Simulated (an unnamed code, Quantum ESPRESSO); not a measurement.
# One structure in several programs: SrBi3 (Pm-3m, 4 atoms in the cell)

Self-consistent single point.

```yaml
crystal:
  lattice:
    - [5.04969, 0.00000, 0.00000]
    - [0.00000, 5.04969, 0.00000]
    - [0.00000, 0.00000, 5.04969]
  atoms:
    - { symbol: Sr, position: [0.00000, 0.00000, 0.00000] }
    - { symbol: Bi, position: [0.50000, 0.50000, 0.00000] }
    - { symbol: Bi, position: [0.00000, 0.50000, 0.50000] }
    - { symbol: Bi, position: [0.50000, 0.00000, 0.50000] }
```

Shared settings, as the unnamed code writes them: kpoints.mp_grid.grid = 5 5 5; magnetization.spin_orbit = true; scf.occupations.method = gaussian; scf.occupations.width = 0.0073 Ry. Potentials and cutoffs stand in the table.

```tsv
code	model	pressure (GPa)	cutoff
unnamed code	PBEsol with spin-orbit coupling, PAW files made with PBE	-1.03	default
Quantum ESPRESSO	PBEsol, spin-orbit coupling, PseudoDojo fully relativistic norm-conserving (PBESOL) pseudopotentials	-0.99	70 Ry
```

The spread over the programs that give each value: pressure within 0.04 GPa.

The unnamed code's pressure is given at a fixed set of plane waves, as the other plane-wave codes print theirs; with its correction for the finite basis it is -0.97 GPa.

The starting cell comes from a database of computed structures (which also holds hypothetical and non-ambient phases and stackings), without a prior relaxation at this level. Its lattice was rescaled by a random factor within 2.5 % of one.

Left out of this page: Elk and FLEUR (with a known weakness of the program); SIESTA (not drawn, or without a comparable value).

Keys are those of the unnamed code.
